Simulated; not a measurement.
**Response to strain in Sr**

Consider Sr in the fcc (Cu type) structure (space group Fm-3m, No. 225).

```xyz
1
Lattice="0.0000 2.9613 2.9613 2.9613 0.0000 2.9613 2.9613 2.9613 0.0000" Properties=species:S:1:pos:R:3 pbc="T T T"
Sr     0.0000     0.0000     0.0000
```

Cartesian axes are those of the cell as printed.

Strains are applied to the cell and any free atomic positions relax.

Calculations: plane-wave PAW DFT at the PBEsol level (unnamed code 420 eV), without spin-orbit coupling.

Notes on the quantities. energy relative to the base: free energy F; pressure: mean of the normal stresses, compression positive.

```csv
case,shortest interatomic distance,energy relative to the base,pressure
base,4.188 Å,0 meV/atom,0.0 GPa
uniaxial strain ε_zz = −2.00 %,___,+1.0 meV/atom,___
uniaxial strain ε_zz = −1.50 %,4.157 Å,+0.6 meV/atom,0.2 GPa
uniaxial strain ε_zz = −1.00 %,4.167 Å,+0.3 meV/atom,0.1 GPa
uniaxial strain ε_zz = −0.50 %,4.177 Å,+0.1 meV/atom,0.1 GPa
uniaxial strain ε_zz = +1.00 %,4.188 Å,+0.3 meV/atom,-0.1 GPa
uniaxial strain ε_zz = +1.50 %,4.188 Å,+0.6 meV/atom,-0.2 GPa
uniaxial strain ε_zz = +2.00 %,4.188 Å,+1.0 meV/atom,-0.2 GPa
uniaxial strain ε_zz = +2.50 %,4.188 Å,+1.6 meV/atom,-0.3 GPa
uniaxial strain ε_zz = +3.00 %,4.188 Å,+2.3 meV/atom,-0.3 GPa
```

### Question
What belongs in the blanks?

### Answer

- uniaxial strain ε_zz = −2.00 %, shortest interatomic distance: 4.146 Å
- uniaxial strain ε_zz = −2.00 %, pressure: 0.3 GPa

Stability against distortions was not tested.
